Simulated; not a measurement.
**Pressure series in Ge2Sb2Te5**

Base system: Ge2Sb2Te5 in the Petrov stacking, with Ge layers next to the van der Waals gap and Sb layers inside the block (space group P-3m1, No. 164; a = 4.214 Å, c = 17.690 Å). Other stackings, such as Kooi–De Hosson with Ge and Sb swapped, were not run here.

Cell and atoms are relaxed at each pressure.

Computed with r2SCAN+rVV10 (PAW, no SOC), earlier PAW set.

```tsv
variant	density	shortest interatomic distance
base	6.27 g/cm³	2.808 Å
pressure 0.3 GPa	6.33 g/cm³	2.805 Å
pressure 0.7 GPa	6.40 g/cm³	2.801 Å
pressure 1.5 GPa	6.53 g/cm³	2.792 Å
pressure 3 GPa	6.75 g/cm³	2.778 Å
```

Load acts through the strain it causes; cell and atoms are relaxed under it. No phonon test of stability was made. All final runs are without spin polarisation.
